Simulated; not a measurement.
# AlAs under load (space group I-4m2): band-edge transport data

Given:

```yaml
crystal:
  lattice:
    - [0.00000, 2.85075, 2.80299]
    - [2.85075, 0.00000, 2.80299]
    - [2.85075, 2.85075, 0.00000]
  atoms:
    - { symbol: Al, position: [0.00000, 0.00000, 0.00000] }
    - { symbol: As, position: [0.75000, 0.75000, 0.75000] }
```

These are r2SCAN with spin-orbit coupling, rigid bands (plane waves, PAW) values and carry that method's errors. Condition of this run: uniaxial stress zz = 1 GPa (compression positive) (the target of the relaxation). Geometry: cell and atoms relaxed with r2SCAN, then loaded as said.

| Property | Value |
|---|---|
| band gap | 1.62 eV |
| electron conductivity mass (300 K, dilute) | 0.27 (x), 0.27 (y), 0.74 (z) mₑ |
| hole conductivity mass (300 K, dilute) | 0.61 (x), 0.61 (y), 0.49 (z) mₑ |
| effective density of states N_c (300 K) | 6.4e18 cm⁻³ |
| effective density of states N_v (300 K) | 1.1e19 cm⁻³ |
| density-of-states mass, electrons | 0.40 mₑ |
| density-of-states mass, holes | 0.56 mₑ |
| Seebeck coefficient, n-type 1e19 cm⁻³, 300 K | -220 μV/K |
| best n-type power factor at 300 K for τ = 10 fs (best axis; densities from 1e16 to 1e21 cm⁻³ tried, whether or not they can be reached) | 7.8 μW/(cm·K²) at 1e20 cm⁻³ |
| Seebeck coefficient, p-type 1e19 cm⁻³, 300 K | 282 μV/K |
| best p-type power factor at 300 K for τ = 10 fs (best axis; densities from 1e16 to 1e21 cm⁻³ tried, whether or not they can be reached) | 10.7 μW/(cm·K²) at 3e20 cm⁻³ |

Rigid bands; masses and Seebeck coefficients take one relaxation time τ for all states and one kind of carrier; polarons and phonon drag are left out.
